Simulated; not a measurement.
Most stable of the computed structures of the (113) surface of germanium against the chemical potentials. Δμ(H) counts from half an H2 molecule at 0 K. Candidates: 1 pair of surface atoms bonded, H on every dangling bond; 1 pair of surface atoms bonded, H on 3 of 4 dangling bonds, none on a one-bond Ge at depth 0.4 Å [spin, 1.0 μB a cell]; 1 pair of surface atoms bonded, no caps [spin start, no net moment]; 1 pair of surface atoms bonded, one H, on a paired Ge at depth 0.0 Å [spin, 0.9 μB a cell]; 1 pair of surface atoms bonded, one H, on a one-bond Ge at depth 0.4 Å [spin start, no net moment]; 1 pair of surface atoms bonded, H on 3 of 4 dangling bonds, none on a paired Ge at depth 0.0 Å [spin, 0.9 μB a cell]; 1 pair of surface atoms bonded, H on both atoms of one pair (paired Ge at depth 0.0 Å) alone; unpaired: 0 pairs of surface atoms bonded, H on every dangling bond (like top atoms buckled by 1.0 Å); 1 pair of surface atoms bonded, H on all but both atoms of one pair (paired Ge at depth 0.0 Å); unpaired: 0 pairs of surface atoms bonded, no caps (1 Ge–Ge bonds formed). Reservoirs: Ge: germanium. These are constructed structures in small cells; real faces may alloy, dewet or reconstruct in larger ones, and not all known structures of the face are among them. Slabs of about 14 Å with all that they carry, Fermi-Dirac smearing of 0.025 eV. Bottom of the slabs: built like the top, H on every dangling bond, free. Relaxed from the named starts with such symmetry as they have, on meshes of like density; energies extrapolated to zero smearing; no spin-orbit coupling, no U. Spin-polarised runs, if any, are marked in brackets, and their order is one that fits the cell; the others ran without spin.

The numbers are results of PBE (plane waves to 420 eV, PAW), not measurements.

```tsv
Δμ(H) (eV)	lowest structure
-2.0	…
-1.5	…
-1.0	1 pair of surface atoms bonded, no caps
-0.5	…
0.0	1 pair of surface atoms bonded, H on every dangling bond
```

Question: Some entries are withheld; supply them.

Answer: 
- -2.0, lowest structure: 1 pair of surface atoms bonded, no caps
- -1.5, lowest structure: 1 pair of surface atoms bonded, no caps
- -0.5, lowest structure: 1 pair of surface atoms bonded, no caps
